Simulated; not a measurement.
## A computed series for BN: element substitutions

Take BN (space group Fmm2, No. 42; a = 2.501 Å, b = 6.586 Å, c = 4.325 Å; a cell from a computed database, its experimental status unchecked; layered, stacked along the Cartesian y axis) as the base.

Each row replaces one element on all its sites; cell and atoms are relaxed.

Computed with Kohn–Sham DFT with the r2SCAN+rVV10 functional, run with PAW and 500 eV plane waves, scalar-relativistic without spin-orbit coupling, earlier PAW set.

| variant | band gap | space group | electron mass |
|---|---|---|---|
| base | 3.89 eV | Fmm2 (No. 42) | 2.2 mₑ along a, 0.71 mₑ along b, 0.21 mₑ along c (at T) |
| B → Al | 5.54 eV | Fm-3m (No. 225) | 0.57 mₑ along k, 0.34 mₑ across (at X) |
| N → P | 0.32 eV | Fmm2 (No. 42) | 2.5 mₑ along a, 0.76 mₑ along b, 0.14 mₑ along c (at T) |
| B → Be | zero | Fmm2 (No. 42) | – |
| N → Cl | 0.87 eV | Fmm2 (No. 42) | 1.4 mₑ along a, 0.23 mₑ along b, 0.81 mₑ along c (at T) |

Effective masses come from finite differences of ±0.01 Å⁻¹. Along k means along the line from Γ to the band edge. No phonon test of stability was made. As relaxed here, BP, BeN and BCl are hypothetical phases, not in the database extracts checked. For AlN in this form, whether it has been made was not checked. All final runs are without spin polarisation. An odd electron count without spin: BeN. AlN, BeN and BCl changed shape or symmetry markedly on relaxing: AlN left the layered structure for rocksalt, and BeN and BCl may have left the parent's structure type too. Rocksalt is not the structure that AlN has at room temperature and ambient pressure.
